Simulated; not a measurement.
Consider the following.

End structure of the 2x1 (101) surface of anatase TiO2 (cut with top plane O):

```xyz
36
Lattice="7.5975 0.0000 0.0000 1.8994 5.2090 0.0000 0.0000 0.0000 28.5000" Properties=species:S:1:pos:R:3 pbc="T T T"
O      1.8994     2.2734     9.5548
O      5.6981     2.2734     9.5548
Ti     1.8994     3.8696    10.4672
Ti     5.6981     3.8696    10.4672
O      3.7988     4.3968    10.2347
O      7.5975     4.3968    10.2347
O      3.7988     0.6610    10.9426
O      7.5975     0.6610    10.9426
Ti     1.8994     1.0646    10.9433
Ti     5.6981     1.0646    10.9433
O      1.8994     2.8956    11.9562
O      5.6981     2.8956    11.9562
O      1.8994     0.6402    13.0347
O      5.6981     0.6402    13.0347
Ti     1.8994     2.3918    13.9586
Ti     5.6982     2.3918    13.9586
O      3.7988     2.8112    14.0001
O      7.5975     2.8112    14.0001
O      1.8994     4.3244    14.4999
O      5.6981     4.3244    14.4999
Ti     3.7987     4.7437    14.5414
Ti     7.5975     4.7437    14.5414
O      1.8994     1.2863    15.4653
O      5.6981     1.2863    15.4653
O      3.7987     4.2399    16.5438
O      7.5975     4.2399    16.5438
Ti     1.8994     0.8619    17.5567
Ti     5.6981     0.8619    17.5567
O      3.7988     1.2655    17.5574
O      7.5975     1.2655    17.5574
O      1.8994     2.7387    18.2653
O      5.6981     2.7387    18.2653
Ti     3.7988     3.2660    18.0328
Ti     7.5975     3.2660    18.0328
O      3.7988     4.8621    18.9452
O      7.5975     4.8621    18.9452
```

Slab: 36 atoms, 9.4 Å thick at the start (thin: gaps and levels are the slab's own); k 3x4x1, smearing 0.01 eV, dipole-corrected; 14 atoms held, the rest relaxed; symmetry of the start imposed; no spin, no spin-orbit, no U.

Task: Estimate the gap of the slab on its k-mesh that PBE returns for this input.

Result: 2.54 eV

Task: What highest filled level below the top vacuum level does PBE give?

Result: 7.49 eV
